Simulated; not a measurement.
Base system: CaCl$_{2}$ (space group Pnnm, No. 58; a = 6.197 Å, b = 6.420 Å, c = 4.125 Å). Axes: x, y, z lie along a, b, c of the conventional cell.

The change: tensile biaxial strain of 1.92 % in the plane normal to [001], as in epitaxy on a mismatched substrate; the out-of-plane cell vector and the atoms relax.

Levels (PAW): PBEsol (420 eV, scalar-relativistic without spin-orbit coupling); r2SCAN (500 eV, no spin-orbit coupling); HSE06 (420 eV, scalar-relativistic without spin-orbit coupling).

At the geometry relaxed with PBEsol, these levels gave the following band gaps, in shuffled order: (a) 5.23 eV, (b) 5.93 eV, (c) 6.93 eV.

Problem. Match each gap to its level.

Solution. (a) PBEsol; (b) r2SCAN; (c) HSE06.

Single points use the geometry relaxed with PBEsol. No phonon test of stability was made.
